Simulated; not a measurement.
Relaxation of the atoms of a (111) slab of La (cut from a parent of space group no. 194; 6 atoms in the cell) at several settings

```xyz
6
Lattice="6.5142 0.0000 0.0000 3.2571 6.3893 0.0000 0.0000 0.0000 14.4930" Properties=species:S:1:pos:R:3 pbc="T T T"
La     5.5549     1.3612     4.9795
La     3.4181     4.2902     5.9331
La     2.3094     0.8185     6.7865
La     6.6603     3.7115     7.7203
La     5.5565     0.2489     8.5776
La     3.3717     3.1886     9.4820
```

Base: the program with PBE, PAW files. Its settings: basis.ecutwfc = 420 eV; kpoints.mp_grid.grid = 6 5 1; hamiltonian.xc = pbe; hamiltonian.pseudopotentials = {kind: paw} (the program's default PAW files); scf.occupations.method = methfessel_paxton; scf.occupations.width = 0.272 eV; efield.axis = 3; efield.dipole_correction = true.

Each line gives the change from the base single point and the result:

- atoms moved at random; relax: default → atoms; relax.f_tol: default → 0.005 eV/Å: largest force (vector length) 0.001 eV/Å; relaxation steps 14; free energy against the base single point -164.0 meV/atom.
- atoms moved at random; relax: default → atoms; relax.f_tol: default → 0.03 eV/Å: largest force (vector length) 0.025 eV/Å; relaxation steps 12; free energy against the base single point -163.8 meV/atom.
- atoms moved at random; scf.convergence.dr2_threshold: default (1e-07 eV) → 0.001 eV; relax: default → atoms; relax.f_tol: default → 0.03 eV/Å: largest force (vector length) 0.025 eV/Å; relaxation steps 12; free energy against the base single point -163.7 meV/atom.

The starting cell was generated: these elements placed on a structure prototype, without a prior relaxation; it need not be a known phase or ordering of this composition. The slab is cut from that crystal, and its atoms were displaced at random. The base single point is of the unrelaxed structure above. The three relaxations share another start, with different random displacements, so their energies against the base aren't the drop from start to end of one relaxation. The slab rearranges strongly: at the tightest force tolerance, its six atoms, at first all at different heights, end in two flat layers of three atoms each.

Keys are those of the program.
